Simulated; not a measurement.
We look at the energy of the reaction as written. Reaction: cell B → cell A + CH4 (gas). A negative value means that the right-hand side lies lower.

Cell A: a slab of composition C2H21AlO4Si48 built on Si (diamond, Fd-3m) (100), with 32 atoms on that crystal's sites, 76 atoms, rectangular cell of 15.47 × 7.74 Å (119.7 Å²), symmetry P1, 12.7 Å thick under 17 Å of vacuum, in-plane vectors held at the crystal's; planes from bottom to top: H8 | Si8 × 6 | H4O4 | AlH4 | C2H3 | H2; foreign atoms: 12 times H bound to 1 Si at 1.50 Å; OH bound through O to 1 Si at 1.68 Å; C2H7AlO2 bound through its two O atoms to 2 Si, the shorter bond at 1.63 Å; OH bound through O to 1 Si at 1.69 Å; spin state with PBE: run without spin, k-point mesh 2×3×1.
```
CELL_PARAMETERS angstrom
     15.47147     0.00000     0.00000
      0.00000     7.73573     0.00000
      0.00000     0.00000    29.55126
ATOMIC_POSITIONS crystal
  Si 0.01391 0.91215 0.32751
  Si 0.13950 0.99536 0.36757
  Si 0.13940 0.25480 0.41276
  Si 0.01425 0.25443 0.46159
  Si 0.01498 0.99544 0.50667
  Si 0.13975 0.91328 0.54838
  Si 0.01373 0.59769 0.32818
  Si 0.13976 0.51604 0.36818
  Si 0.13981 0.75686 0.41622
  Si 0.01437 0.75328 0.45923
  Si 0.01425 0.51245 0.50720
  Si 0.13949 0.59557 0.54763
  Si 0.26329 0.91181 0.32577
  Si 0.38867 0.99326 0.36636
  Si 0.38827 0.25401 0.41097
  Si 0.26494 0.25419 0.46136
  Si 0.26557 0.99741 0.50809
  Si 0.39529 0.90888 0.54425
  Si 0.26262 0.59708 0.32542
  Si 0.38775 0.51322 0.36570
  Si 0.38792 0.75215 0.41419
  Si 0.26523 0.75504 0.45954
  Si 0.26429 0.51260 0.50682
  Si 0.39064 0.59309 0.54633
  Si 0.51463 0.91107 0.32627
  Si 0.63996 0.99385 0.36685
  Si 0.64070 0.25407 0.41168
  Si 0.51396 0.25363 0.45889
  Si 0.51649 0.99107 0.50151
  Si 0.63265 0.91228 0.54942
  Si 0.51477 0.59634 0.32639
  Si 0.64095 0.51389 0.36660
  Si 0.64106 0.75349 0.41493
  Si 0.51402 0.74577 0.45615
  Si 0.51509 0.50889 0.50545
  Si 0.63835 0.59465 0.54714
  Si 0.76519 0.91196 0.32625
  Si 0.88890 0.99556 0.36805
  Si 0.88845 0.25471 0.41330
  Si 0.76366 0.25246 0.46252
  Si 0.76180 0.99745 0.51027
  Si 0.89084 0.91348 0.54838
  Si 0.76578 0.59731 0.32606
  Si 0.88842 0.51659 0.36894
  Si 0.88796 0.75775 0.41695
  Si 0.76317 0.75734 0.46091
  Si 0.76378 0.51235 0.50727
  Si 0.88897 0.59570 0.54768
  H  0.01364 0.97538 0.27941
  O  0.14462 0.99140 0.60140
  H  0.01315 0.53185 0.28031
  H  0.14016 0.53251 0.59578
  H  0.26202 0.97798 0.27795
  O  0.41475 0.98711 0.59919
  H  0.25958 0.53211 0.27750
  H  0.39150 0.53687 0.59501
  H  0.51488 0.97478 0.27821
  O  0.61088 0.97971 0.60030
  H  0.51549 0.53283 0.27830
  H  0.63594 0.52837 0.59492
  H  0.76642 0.97789 0.27839
  O  0.90489 0.98956 0.60139
  H  0.76859 0.53171 0.27819
  H  0.88963 0.53319 0.59590
  H  0.08930 0.99801 0.61689
  H  0.36372 0.98874 0.61849
  H  0.85501 0.98203 0.62119
  Al 0.52423 0.01275 0.63878
  C  0.50739 0.82150 0.68183
  H  0.55939 0.82122 0.70731
  H  0.44641 0.83298 0.70086
  H  0.50775 0.69284 0.66596
  C  0.51301 0.25456 0.65843
  H  0.51308 0.34614 0.62996
  H  0.45355 0.27800 0.67799
  H  0.56724 0.29141 0.68058
```

Cell B: a slab of composition C3H25AlO4Si48 built on Si (diamond, Fd-3m) (100), with 32 atoms on that crystal's sites, 81 atoms, rectangular cell of 15.47 × 7.74 Å (119.7 Å²), symmetry P1, 13.5 Å thick under 16 Å of vacuum, in-plane vectors held at the crystal's; planes from bottom to top: H8 | Si8 × 6 | C3H16AlO4 | H, its two faces unlike (dipole correction applied); spin state with PBE: run without spin, k-point mesh 2×3×1.
```yaml
crystal:
  lattice:
    - [15.47147, 0.00000, 0.00000]
    - [0.00000, 7.73573, 0.00000]
    - [0.00000, 0.00000, 29.94252]
  atoms:
    - { symbol: Si, position: [0.00556, 0.90959, 0.32256] }
    - { symbol: Si, position: [0.13149, 0.99253, 0.36187] }
    - { symbol: Si, position: [0.13155, 0.25207, 0.40638] }
    - { symbol: Si, position: [0.00613, 0.25161, 0.45429] }
    - { symbol: Si, position: [0.00669, 0.99140, 0.49796] }
    - { symbol: Si, position: [0.12972, 0.91118, 0.54048] }
    - { symbol: Si, position: [0.00548, 0.59505, 0.32312] }
    - { symbol: Si, position: [0.13195, 0.51298, 0.36226] }
    - { symbol: Si, position: [0.13238, 0.75353, 0.40973] }
    - { symbol: Si, position: [0.00654, 0.74878, 0.45172] }
    - { symbol: Si, position: [0.00618, 0.50910, 0.49937] }
    - { symbol: Si, position: [0.13076, 0.59324, 0.53969] }
    - { symbol: Si, position: [0.25525, 0.90941, 0.32056] }
    - { symbol: Si, position: [0.38024, 0.99167, 0.36090] }
    - { symbol: Si, position: [0.37961, 0.25185, 0.40520] }
    - { symbol: Si, position: [0.25629, 0.25122, 0.45500] }
    - { symbol: Si, position: [0.25668, 0.99519, 0.50153] }
    - { symbol: Si, position: [0.38603, 0.90853, 0.53829] }
    - { symbol: Si, position: [0.25494, 0.59461, 0.32029] }
    - { symbol: Si, position: [0.37950, 0.51162, 0.36070] }
    - { symbol: Si, position: [0.37932, 0.75135, 0.40833] }
    - { symbol: Si, position: [0.25683, 0.75365, 0.45331] }
    - { symbol: Si, position: [0.25573, 0.51023, 0.49965] }
    - { symbol: Si, position: [0.38165, 0.59167, 0.53881] }
    - { symbol: Si, position: [0.50640, 0.90892, 0.32161] }
    - { symbol: Si, position: [0.63192, 0.99173, 0.36149] }
    - { symbol: Si, position: [0.63255, 0.25190, 0.40579] }
    - { symbol: Si, position: [0.50575, 0.25220, 0.45227] }
    - { symbol: Si, position: [0.50571, 0.98939, 0.49434] }
    - { symbol: Si, position: [0.62569, 0.90749, 0.53810] }
    - { symbol: Si, position: [0.50655, 0.59425, 0.32191] }
    - { symbol: Si, position: [0.63292, 0.51207, 0.36142] }
    - { symbol: Si, position: [0.63342, 0.75184, 0.40908] }
    - { symbol: Si, position: [0.50596, 0.74451, 0.44934] }
    - { symbol: Si, position: [0.50565, 0.50802, 0.49800] }
    - { symbol: Si, position: [0.62910, 0.59157, 0.53922] }
    - { symbol: Si, position: [0.75675, 0.90962, 0.32111] }
    - { symbol: Si, position: [0.88032, 0.99281, 0.36248] }
    - { symbol: Si, position: [0.88004, 0.25240, 0.40702] }
    - { symbol: Si, position: [0.75546, 0.25132, 0.45598] }
    - { symbol: Si, position: [0.75627, 0.99618, 0.50321] }
    - { symbol: Si, position: [0.88542, 0.90863, 0.54104] }
    - { symbol: Si, position: [0.75710, 0.59493, 0.32084] }
    - { symbol: Si, position: [0.87972, 0.51364, 0.36302] }
    - { symbol: Si, position: [0.87974, 0.75427, 0.41051] }
    - { symbol: Si, position: [0.75560, 0.75486, 0.45451] }
    - { symbol: Si, position: [0.75593, 0.51043, 0.50060] }
    - { symbol: Si, position: [0.88177, 0.59132, 0.54015] }
    - { symbol: H, position: [0.00494, 0.97258, 0.27506] }
    - { symbol: O, position: [0.12876, 0.98952, 0.59263] }
    - { symbol: H, position: [0.00459, 0.52990, 0.27581] }
    - { symbol: H, position: [0.13081, 0.52935, 0.58710] }
    - { symbol: H, position: [0.25440, 0.97545, 0.27334] }
    - { symbol: O, position: [0.41352, 0.98768, 0.58933] }
    - { symbol: H, position: [0.25330, 0.52925, 0.27302] }
    - { symbol: H, position: [0.38420, 0.53100, 0.58653] }
    - { symbol: H, position: [0.50714, 0.97205, 0.27412] }
    - { symbol: O, position: [0.60409, 0.98461, 0.59145] }
    - { symbol: H, position: [0.50750, 0.53037, 0.27448] }
    - { symbol: H, position: [0.62434, 0.53315, 0.58689] }
    - { symbol: H, position: [0.75771, 0.97603, 0.27392] }
    - { symbol: O, position: [0.90566, 0.98320, 0.59255] }
    - { symbol: H, position: [0.75890, 0.52907, 0.27362] }
    - { symbol: H, position: [0.88372, 0.52722, 0.58744] }
    - { symbol: H, position: [0.07130, 0.99728, 0.60576] }
    - { symbol: H, position: [0.37342, 0.97186, 0.61394] }
    - { symbol: H, position: [0.54128, 0.99439, 0.59690] }
    - { symbol: H, position: [0.85970, 0.96741, 0.61450] }
    - { symbol: Al, position: [0.67327, 0.02452, 0.64739] }
    - { symbol: C, position: [0.74293, 0.80727, 0.65175] }
    - { symbol: H, position: [0.79927, 0.82072, 0.67408] }
    - { symbol: H, position: [0.70328, 0.70366, 0.66650] }
    - { symbol: H, position: [0.76750, 0.75228, 0.62018] }
    - { symbol: C, position: [0.74008, 0.23720, 0.63322] }
    - { symbol: H, position: [0.76765, 0.23925, 0.59926] }
    - { symbol: H, position: [0.69982, 0.35387, 0.63638] }
    - { symbol: H, position: [0.79504, 0.25519, 0.65619] }
    - { symbol: C, position: [0.57521, 0.04702, 0.68977] }
    - { symbol: H, position: [0.53112, 0.15395, 0.68123] }
    - { symbol: H, position: [0.53601, 0.92842, 0.69238] }
    - { symbol: H, position: [0.59896, 0.07453, 0.72377] }
```

Reference: an isolated CH4 molecule (singlet) in a box of 12 × 12 × 13 Å.

Computed with an electronic-structure code (plane waves, PAW), the program's default PAW set, cutoff 420 eV, 500 eV for r2SCAN. The structures are at rest with PBE, within the held lattices; other levels are single points on them. HSE06 runs on coarser k-point meshes, mended by the PBE difference between the two meshes. Neutral cells; Fermi-Dirac smearing of at most 0.05 eV in the solids, energies taken to zero width. The lattices are those relaxed with PBE or held as stated, so at other levels the solids can be strained, which adds to the spread. Larger cells are relaxed from a start prepared with the learned potential CHGNet, on a coarser mesh till forces fall under 0.03 eV/Å, which some starts already meet. A dispersion term (D3(BJ), or D4 for r2SCAN) was computed beside these levels and is taken off wherever the name lacks it. Nuclei at rest; no vibrational terms. Cells are local rest points, mostly with their start's symmetry. Values are for these cell sizes.

Q: Estimate the value that r2SCAN returns for this input.

A: -1.41 eV, for cell B → cell A + CH4 (gas).

Q: List the value at the remaining levels and say how far they part.

A: 
```
Functional  value (eV)  less r2SCAN
----------  ----------  -----------
PBE              -1.44        -0.03
HSE06            -1.46        -0.05
```

The levels span 0.05 eV, from HSE06 (-1.46) to r2SCAN (-1.41).

The program is a code for electronic structure.
